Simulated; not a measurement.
Consider Cu in the fcc (Cu type) structure (space group Fm-3m, No. 225; a = 3.6297 Å).

The other end (x = 1) is Au in the fcc (Cu type) structure (space group Fm-3m, No. 225): 17.96 Å³/atom, gap zero.

Computed with PBE (PAW, no spin-orbit coupling).

For the base:

```
Quantity            Value
---------------  --------
Volume per atom  11.96 Å³
```

The change: Au replaces 66.7 % of the Cu, ordered in a cell of 3 atoms (starting symmetry Immm) and fully relaxed.

Starting cell:

```xyz
3
Lattice="0.0000 -1.9983 -1.9983 -3.9966 0.0000 0.0000 1.9983 3.9966 -1.9983" Properties=species:S:1:pos:R:3 pbc="T T T"
Au     0.0000     0.0000     0.0000
Cu     0.0000     1.9983    -1.9983
Au    -1.9983     0.0000    -1.9983
```

**Question.** Predict the new mixing energy and volume per atom.

**Answer.** The mixing energy is -0.04 eV/atom (to 0.01 eV only: unlike meshes or grids); the volume per atom grows by 4.059 Å³ to 16.01 Å³.

Each cell is one ordered arrangement of few atoms, which overstates ordering effects compared with a random alloy. Stability against distortions was not tested. The final runs are not spin-polarised. The Immm starting cell changed shape so far in the relaxation that it ended as another structure, tetragonal I4/mmm (a = 2.886 Å, c = 11.54 Å); both values belong to that structure, not to the Immm ordering.
